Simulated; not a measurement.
**A computed series for AlAs: response to strain**

Start from AlAs in the zinc blende structure (space group F-43m, No. 216; a = 5.6743 Å). Axes: x, y, z lie along the cube axes.

Strains are applied to the cell and any free atomic positions relax; under biaxial strain the out-of-plane vector relaxes too.

Level of theory: PBEsol (PAW; 420 eV plane waves; spin-orbit coupling left out), earlier PAW set.

Notes on the quantities. energy relative to the base: free energy F.

| case | smallest direct gap | band gap | energy relative to the base |
|---|---|---|---|
| base | 1.91 eV | 1.34 eV | 0 meV/atom |
| biaxial strain −4.90 %, plane normal [001], relaxed out of plane | 2.06 eV | 0.91 eV | +41 meV/atom |
| biaxial strain −4.02 %, plane normal [001], relaxed out of plane | 2.04 eV | 0.99 eV | +27 meV/atom |
| biaxial strain +0.38 %, plane normal [001], relaxed out of plane | 1.86 eV | 1.30 eV | +0.2 meV/atom |
| biaxial strain +1.21 %, plane normal [001], relaxed out of plane | 1.74 eV | 1.21 eV | +2.2 meV/atom |
| biaxial strain +1.66 %, plane normal [001], relaxed out of plane | (withheld) | (withheld) | (withheld) |
| biaxial strain −4.64 %, plane normal [111], relaxed out of plane | 1.81 eV | 0.81 eV | +53 meV/atom |
| isotropic strain +2.38 % | – | 1.38 eV | +24 meV/atom |
| tensor shear ε_xz = −3.35 % | 1.47 eV | 0.83 eV | +17 meV/atom |
| tensor shear ε_xz = +0.79 % | 1.84 eV | 1.26 eV | +0.9 meV/atom |

Problem. What belongs in the blanks?

Solution. 
- biaxial strain +1.66 %, plane normal [001], relaxed out of plane, smallest direct gap: 1.68 eV
- biaxial strain +1.66 %, plane normal [001], relaxed out of plane, band gap: 1.17 eV
- biaxial strain +1.66 %, plane normal [001], relaxed out of plane, energy relative to the base: +4.0 meV/atom

No phonon test of stability was made.
